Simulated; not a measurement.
Start of a relaxation of (GaAs)7/(InP)7 wurtzite (11-20) superlattice on GaAs (GaAs and InP held in this type, which need not be the stable form):

```yaml
crystal:
  lattice:
    - [7.01270, 0.00000, 0.00000]
    - [0.00000, 6.67414, 0.00000]
    - [0.00000, 0.00000, 29.23234]
  atoms:
    - { symbol: Ga, position: [0.00000, 0.00000, 0.00000] }
    - { symbol: As, position: [0.00000, 0.37600, 0.00000] }
    - { symbol: Ga, position: [0.66667, 0.50000, 0.00000] }
    - { symbol: As, position: [0.66667, 0.87600, 0.00000] }
    - { symbol: Ga, position: [0.50000, 0.00000, 0.06928] }
    - { symbol: As, position: [0.50000, 0.37600, 0.06928] }
    - { symbol: Ga, position: [0.16667, 0.50000, 0.06928] }
    - { symbol: As, position: [0.16667, 0.87600, 0.06928] }
    - { symbol: Ga, position: [0.00000, 0.00000, 0.13856] }
    - { symbol: As, position: [0.00000, 0.37600, 0.13856] }
    - { symbol: Ga, position: [0.66667, 0.50000, 0.13856] }
    - { symbol: As, position: [0.66667, 0.87600, 0.13856] }
    - { symbol: Ga, position: [0.50000, 0.00000, 0.20783] }
    - { symbol: As, position: [0.50000, 0.37600, 0.20783] }
    - { symbol: Ga, position: [0.16667, 0.50000, 0.20783] }
    - { symbol: As, position: [0.16667, 0.87600, 0.20783] }
    - { symbol: Ga, position: [0.00000, 0.00000, 0.27711] }
    - { symbol: As, position: [0.00000, 0.37600, 0.27711] }
    - { symbol: Ga, position: [0.66667, 0.50000, 0.27711] }
    - { symbol: As, position: [0.66667, 0.87600, 0.27711] }
    - { symbol: Ga, position: [0.50000, 0.00000, 0.34639] }
    - { symbol: As, position: [0.50000, 0.37600, 0.34639] }
    - { symbol: Ga, position: [0.16667, 0.50000, 0.34639] }
    - { symbol: As, position: [0.16667, 0.87600, 0.34639] }
    - { symbol: Ga, position: [0.00000, 0.00000, 0.41567] }
    - { symbol: As, position: [0.00000, 0.37600, 0.41567] }
    - { symbol: Ga, position: [0.66667, 0.50000, 0.41567] }
    - { symbol: As, position: [0.66667, 0.87600, 0.41567] }
    - { symbol: In, position: [0.50000, 0.00000, 0.48709] }
    - { symbol: P, position: [0.50000, 0.37600, 0.48709] }
    - { symbol: In, position: [0.16667, 0.50000, 0.48709] }
    - { symbol: P, position: [0.16667, 0.87600, 0.48709] }
    - { symbol: In, position: [0.00000, 0.00000, 0.56067] }
    - { symbol: P, position: [0.00000, 0.37600, 0.56067] }
    - { symbol: In, position: [0.66667, 0.50000, 0.56067] }
    - { symbol: P, position: [0.66667, 0.87600, 0.56067] }
    - { symbol: In, position: [0.50000, 0.00000, 0.63425] }
    - { symbol: P, position: [0.50000, 0.37600, 0.63425] }
    - { symbol: In, position: [0.16667, 0.50000, 0.63425] }
    - { symbol: P, position: [0.16667, 0.87600, 0.63425] }
    - { symbol: In, position: [0.00000, 0.00000, 0.70783] }
    - { symbol: P, position: [0.00000, 0.37600, 0.70783] }
    - { symbol: In, position: [0.66667, 0.50000, 0.70783] }
    - { symbol: P, position: [0.66667, 0.87600, 0.70783] }
    - { symbol: In, position: [0.50000, 0.00000, 0.78141] }
    - { symbol: P, position: [0.50000, 0.37600, 0.78141] }
    - { symbol: In, position: [0.16667, 0.50000, 0.78141] }
    - { symbol: P, position: [0.16667, 0.87600, 0.78141] }
    - { symbol: In, position: [0.00000, 0.00000, 0.85499] }
    - { symbol: P, position: [0.00000, 0.37600, 0.85499] }
    - { symbol: In, position: [0.66667, 0.50000, 0.85499] }
    - { symbol: P, position: [0.66667, 0.87600, 0.85499] }
    - { symbol: In, position: [0.50000, 0.00000, 0.92857] }
    - { symbol: P, position: [0.50000, 0.37600, 0.92857] }
    - { symbol: In, position: [0.16667, 0.50000, 0.92857] }
    - { symbol: P, position: [0.16667, 0.87600, 0.92857] }
```

The numbers are results of PBE (plane waves to 420 eV, PAW), not measurements. Scalar-relativistic, without spin–orbit coupling. Its k-point mesh 5×5×1, Fermi–Dirac width 0.01 eV.

Held fixed: cell quantities a, b, angles; free forces relaxed under 0.02 eV/Å.

Problem. What does it relax into, and how much energy is released?

Solution. The energy falls by 0.815 eV, and the end has space group Pmc2_1, which the start had and the run cannot lower.

```yaml
crystal:
  lattice:
    - [7.01270, 0.00000, 0.00000]
    - [0.00000, 6.67414, 0.00000]
    - [0.00000, 0.00000, 29.31103]
  atoms:
    - { symbol: Ga, position: [0.00140, 0.99208, 0.00029] }
    - { symbol: As, position: [0.99476, 0.36329, 0.00228] }
    - { symbol: Ga, position: [0.66526, 0.49208, 0.00029] }
    - { symbol: As, position: [0.67191, 0.86329, 0.00228] }
    - { symbol: Ga, position: [0.50182, 0.99145, 0.07020] }
    - { symbol: As, position: [0.49750, 0.36512, 0.06923] }
    - { symbol: Ga, position: [0.16485, 0.49145, 0.07020] }
    - { symbol: As, position: [0.16917, 0.86512, 0.06923] }
    - { symbol: Ga, position: [0.00128, 0.99122, 0.13845] }
    - { symbol: As, position: [0.99875, 0.36537, 0.13902] }
    - { symbol: Ga, position: [0.66538, 0.49122, 0.13845] }
    - { symbol: As, position: [0.66791, 0.86537, 0.13902] }
    - { symbol: Ga, position: [0.50078, 0.99150, 0.20783] }
    - { symbol: As, position: [0.49920, 0.36559, 0.20783] }
    - { symbol: Ga, position: [0.16589, 0.49150, 0.20783] }
    - { symbol: As, position: [0.16747, 0.86559, 0.20783] }
    - { symbol: Ga, position: [0.00128, 0.99122, 0.27722] }
    - { symbol: As, position: [0.99875, 0.36537, 0.27665] }
    - { symbol: Ga, position: [0.66538, 0.49122, 0.27722] }
    - { symbol: As, position: [0.66791, 0.86537, 0.27665] }
    - { symbol: Ga, position: [0.50182, 0.99145, 0.34546] }
    - { symbol: As, position: [0.49750, 0.36512, 0.34644] }
    - { symbol: Ga, position: [0.16485, 0.49145, 0.34546] }
    - { symbol: As, position: [0.16917, 0.86512, 0.34644] }
    - { symbol: Ga, position: [0.00140, 0.99208, 0.41538] }
    - { symbol: As, position: [0.99476, 0.36329, 0.41339] }
    - { symbol: Ga, position: [0.66526, 0.49208, 0.41538] }
    - { symbol: As, position: [0.67191, 0.86329, 0.41339] }
    - { symbol: In, position: [0.49598, 0.00675, 0.48619] }
    - { symbol: P, position: [0.51619, 0.38841, 0.48452] }
    - { symbol: In, position: [0.17068, 0.50675, 0.48619] }
    - { symbol: P, position: [0.15048, 0.88841, 0.48452] }
    - { symbol: In, position: [0.99454, 0.00783, 0.55926] }
    - { symbol: P, position: [0.01530, 0.38790, 0.56040] }
    - { symbol: In, position: [0.67212, 0.50783, 0.55926] }
    - { symbol: P, position: [0.65137, 0.88790, 0.56040] }
    - { symbol: In, position: [0.49479, 0.00835, 0.63422] }
    - { symbol: P, position: [0.51455, 0.38809, 0.63355] }
    - { symbol: In, position: [0.17188, 0.50835, 0.63422] }
    - { symbol: P, position: [0.15212, 0.88809, 0.63355] }
    - { symbol: In, position: [0.99549, 0.00769, 0.70783] }
    - { symbol: P, position: [0.01383, 0.38748, 0.70783] }
    - { symbol: In, position: [0.67118, 0.50769, 0.70783] }
    - { symbol: P, position: [0.65284, 0.88748, 0.70783] }
    - { symbol: In, position: [0.49479, 0.00835, 0.78144] }
    - { symbol: P, position: [0.51455, 0.38809, 0.78211] }
    - { symbol: In, position: [0.17188, 0.50835, 0.78144] }
    - { symbol: P, position: [0.15212, 0.88809, 0.78211] }
    - { symbol: In, position: [0.99454, 0.00783, 0.85641] }
    - { symbol: P, position: [0.01530, 0.38790, 0.85526] }
    - { symbol: In, position: [0.67212, 0.50783, 0.85641] }
    - { symbol: P, position: [0.65137, 0.88790, 0.85526] }
    - { symbol: In, position: [0.49598, 0.00675, 0.92947] }
    - { symbol: P, position: [0.51619, 0.38841, 0.93114] }
    - { symbol: In, position: [0.17068, 0.50675, 0.92947] }
    - { symbol: P, position: [0.15048, 0.88841, 0.93114] }
```
